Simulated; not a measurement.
The reference is SnS2 in the CdI2 type structure (space group P-3m1, No. 164; a = 3.626 Å, c = 5.573 Å; layered, stacked along the Cartesian z axis).

Calculations: DFT with PBEsol-D3(BJ), PAW potentials and a 420 eV plane-wave cutoff, no SOC.

Base values:

* **Smallest direct gap**: 1.58 eV
* **Band gap**: 0.96 eV

Now apply this change: a free-standing slab of 3 layers (9 atoms, 3 a layer) is cut normal to the stacking axis, with 15 Å of vacuum and the in-plane cell relaxed.

**Question.** Predict the new excess energy per area of both faces, smallest direct gap, band gap, thickness between the outermost nuclei and gap character.

**Answer.** The excess energy per area of both faces (slab less bulk energy over the cell's area: twice a surface energy) comes out as 0.53 J/m²; the smallest direct gap rises by 0.07 eV (1.58 eV → 1.65 eV); the band gap goes up by 0.344 eV to 1.31 eV; the thickness between the outermost nuclei amounts to 14.11 Å; the gap character is indirect, K–Γ (70 % along) → k = (0, 0.455, 0) in the run's primitive reciprocal basis.

The excess energy carries the mismatch between the slab's and the bulk's meshes. No phonon test of stability was made.
